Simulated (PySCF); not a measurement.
PySCF 2.14.0, MP2 (frozen core)/def2-svp: Ga(Me)3(NH3) (N.[CH3][Ga]([CH3])[CH3]), 17 atoms. The geometry is a generated start, not checked to be a minimum at this level.

task: mp2
basis: def2-svp
two-electron scheme: exact four-centre integrals
frozen core: true
mf.init_guess: minao (default)
mf.DIIS: CDIIS (default)
mf.diis_space: 8 (default)
mf.conv_tol: 1e-09 (default)
basis functions (reference run): 148

On 4 threads, 1 BLAS thread. Build: conda-forge: OpenMP (GNU), OpenBLAS with its own threads, libcint, Libxc. One run each, on a shared machine, so no times are given.

Values of mol.max_memory tried: 8000 MB, 4000 MB, 2000 MB, 1000 MB, 500 MB, 300 MB, 200 MB.

### Question
Which of these memory settings still run, and by which path?

### Answer
It runs down to 200 MB, the lowest tried, with the same result. At 8000 MB: SCF integrals in memory, transformation in memory. From 500 MB down: direct SCF, transformation through a file.

```
mol.max_memory                                               path  peak memory
--------------  -------------------------------------------------  -----------
8000 MB         SCF integrals in memory, transformation in memory     0.75 GiB
4000 MB         SCF integrals in memory, transformation in memory     0.75 GiB
2000 MB         SCF integrals in memory, transformation in memory     0.75 GiB
1000 MB         SCF integrals in memory, transformation in memory     0.75 GiB
500 MB                  direct SCF, transformation through a file     0.57 GiB
300 MB                  direct SCF, transformation through a file     0.57 GiB
200 MB                  direct SCF, transformation through a file     0.57 GiB
```

Peak memory is the kernel's count for the largest process, libraries included and scratch files not. The peak passes the setting at 500 MB, 300 MB, 200 MB: it is no hard cap. MP2's transformation through a file may take 2000 MB even at lower settings.
